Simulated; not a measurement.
Where the default PAW files enter, the runs use the earlier of the program's two default sets.

Given:

```
CELL_PARAMETERS angstrom
      4.99740     0.00000     0.00000
     -2.49870     4.32788     0.00000
      2.49870     1.44263     4.48355
ATOMIC_POSITIONS crystal
  Ga 0.28882 0.14441 0.56677
  Ga 0.71118 0.85559 0.43323
  Ga 0.71118 0.35559 0.93323
  Ga 0.28882 0.64441 0.06677
  O  0.80316 0.55316 0.25000
  O  0.19684 0.44684 0.75000
  O  0.19684 0.25000 0.25000
  O  0.80316 0.75000 0.75000
  O  0.50000 0.94684 0.25000
  O  0.50000 0.05316 0.75000
```

Space group of this cell: R-3c, corundum. The cell is taken as given; by r2SCAN its mean pressure is -1.4 GPa.

Computed with r2SCAN (plane waves, PAW).

The current runs along the normal of the first two printed vectors; no spin-orbit coupling. Scaled by the factor s: the length along the current (ions clamped). Meshes 8×8×8 and 12×12 across the current in all rows.

| s | mean pressure (GPa) | slowest mid-gap decay constant κ (1/Å) |
|---|---|---|
| 0.97 | 5.5 | ? |
| 1.00 | -1.4 | 0.245 |
| 1.03 | -7.2 | 0.229 |

Task: Take the slope of the slowest mid-gap decay constant κ against ln s from the two given rows, extrapolate to s = 0.97, and say what the run there gives.

Result: Slope = (0.229 − 0.245) / ln 1.03 = -0.541 1/Å. The line gives 0.245 + (-0.541) × ln 0.97 = 0.261 1/Å. The run gives 0.260 1/Å, which agrees with the line within the rounding of the κ values.
